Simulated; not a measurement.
Gap of wurtzite GaAs, (0001) cell, strained to GaAs -3.0% (GaAs held in this type, which need not be the stable form; held in plane at the lattice of GaAs strained by -3 %), on one geometry relaxed at PBE.

Values marked by level come from r2SCAN (plane waves to 500 eV, PAW); HSE06 (plane waves to 420 eV, PAW). Geometries and values that name no level are of the first. Scalar-relativistic, without spin–orbit coupling. Its k-point mesh 9×9×5, Fermi–Dirac width 0.01 eV. HSE06 ran on meshes of its own (6×6×3); its edges and gaps are taken over the mesh and over extra points off it, mostly where PBE has its edges.

```
level   gap (eV)
------  --------
r2SCAN       ___
HSE06       1.16
```

**Question.** Complete the blanks.

**Answer.** 
- r2SCAN, gap (eV): 0.77
